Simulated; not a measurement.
An input (PBEsol-D3(BJ) (PAW, no spin-orbit coupling)):

Input:
```yaml
crystal:
  lattice:
    - [3.5595273452, 0, 0]
    - [-1.7797636726, 3.0826411064, 0]
    - [0, 0, 4.316730352]
  atoms:
    - { symbol: Pt, position: [0, 0, 0] }
    - { symbol: S, position: [0.3333333333, 0.6666666667, 0.2713592687] }
    - { symbol: S, position: [0.6666666667, 0.3333333333, 0.7286407313] }
basis: { ecutwfc: 420, ecutrho_ratio: 4, xc_grid: 2, fft_grid_basis: typed }
kpoints: { mp_grid: { grid: [19, 19, 13] } }
hamiltonian:
  xc: pbesol
  dispersion: d3bj
  pseudopotentials: { kind: paw }
scf: { occupations: { method: fermi_dirac, width: 0.1 }, convergence: { dr2_threshold: 0.0000000003 } }
relax: { f_tol: 0.005, max_steps: 50 }
output: { forces: true, stress: true }
checkpoint: { write: state.ck, write_every: 1000 }
```

**Question.** Which symmetry and how many k-points will the program report, and about how many plane waves at Γ?

**Answer.** Space group P-3m1 (ITA 164) with 12 operations, k-points 460 of 4693, and 921 plane waves at Γ.

**Question.** And the final pressure?

**Answer.** 0.99 GPa (compression positive).

The cells carry an imposed strain or load. Whether these cells are dynamically stable was not tested. The final runs are not spin-polarised. The cell was made from PtS₂ in the CdI2 type structure (space group P-3m1, No. 164; layered) by this change: uniaxial strain ε_zz = −1.50 %. The strain is counted from the cell relaxed at this level, whose c of 4.38 Å is far shorter than that of real PtS₂: PBEsol-D3(BJ) pulls the layers much too close together here, so the pressure is that of this collapsed cell.
